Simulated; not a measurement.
We look at the surface energy of the Mo2SiC(0001) slab, the mean of its two faces. Reaction: 4 Mo2SiC (P6₃/mmc) → cell A.

Cell A: a slab of Mo2SiC (P6₃/mmc) cut along (0001), 16 atoms, hexagonal cell of 3.10 Å (8.3 Å²), symmetry P3m1 within 0.02 Å, 22.8 Å thick under 16 Å of vacuum, in-plane vectors held at the crystal's; planes from bottom to top: (Si | Mo | C | Mo) × 4, its two faces unlike (dipole correction applied); all atoms within 0.5 Å of the crystal's sites, in a cell too small to show a reconstruction; the host is a structure built by hand that this text hasn't matched to a measured one; spin state with PBE: run without spin, k-point mesh 11×11×1.
```
CELL_PARAMETERS angstrom
      3.10197     0.00000     0.00000
     -1.55098     2.68638     0.00000
      0.00000     0.00000    38.79811
ATOMIC_POSITIONS crystal
  Si 0.66667 0.33333 0.20372
  Si 0.33333 0.66667 0.36639
  Mo 0.66667 0.33333 0.41638
  Mo 0.33333 0.66667 0.79241
  Mo 0.33333 0.66667 0.25776
  Mo 0.66667 0.33333 0.31712
  C  0.00000 0.00000 0.76558
  C  0.00000 0.00000 0.28656
  Si 0.66667 0.33333 0.52607
  Si 0.33333 0.66667 0.68560
  Mo 0.66667 0.33333 0.73362
  Mo 0.33333 0.66667 0.47589
  Mo 0.33333 0.66667 0.57621
  Mo 0.66667 0.33333 0.63571
  C  0.00000 0.00000 0.44615
  C  0.00000 0.00000 0.60594
```

Reference: Mo2SiC (P6₃/mmc), 8 atoms in the cell, the relaxed perfect crystal repeated, atoms not moved again; this is a structure built by hand that this text hasn't matched to a measured one; spin state with PBE: run without spin, k-point mesh 11×11×3 on the run's own vectors.

Computed with an electronic-structure code (plane waves, PAW), its PAW set soft_1, cutoff 500 eV. The structures are at rest with PBE, within the held lattices; other levels are single points on them. Neutral cells; Fermi-Dirac smearing of at most 0.05 eV in the solids, energies taken to zero width. The lattices are those relaxed with PBE, so at other levels the solids can be strained. A dispersion term (D3(BJ), or D4 for r2SCAN) was computed beside these levels and is taken off wherever the name lacks it. Space groups of crystals are read within 0.01 Å. No zero-point or thermal terms. The structures are the rest points that the relaxations reached, not proven lowest. Values are for these cell sizes.

Task: Predict the value from r2SCAN.

Result: 2.44 J/m², for 4 Mo2SiC (P6₃/mmc) → cell A.

The program is a quantum-chemistry and plane-wave code.
